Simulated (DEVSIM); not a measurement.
Device: TiN/SiO2/p-Ge capacitor, at 300 K.

Layer 1 from the left is SiO2, thickness (nm) 38.0. Layer 2 from the left is Ge, thickness (nm) 1200, Na (cm⁻³) 2.6e17.

Metal gate on the left, work function 4.7 eV. Fixed charge at the semiconductor interface -4.4e10 cm⁻² (in units of +e); no interface traps.

This is a model device: material constants are rounded textbook-type values typed into the input, and sizes, dopings and lifetimes were drawn at random. Values at 300 K.

SiO2: gap (eV) 9, affinity (eV) 0.9, permittivity 3.9. Ge: gap (eV) 0.664, affinity (eV) 4, permittivity 16, Nc (cm⁻³) 1.04e19, Nv (cm⁻³) 6e18.

Model (solved in DEVSIM): 1D Poisson equation in equilibrium, Boltzmann statistics, complete ionisation; no quantum confinement or tunnelling. Metal contacts follow the ideal Schottky-Mott rule: no Fermi-level pinning, no interface dipoles.

Task: What does the simulation give for the minimum of the low-frequency capacitance, the flat-band voltage?

Result: minimum of the low-frequency capacitance 0.0694 μF/cm²; flat-band voltage 0.19 V.
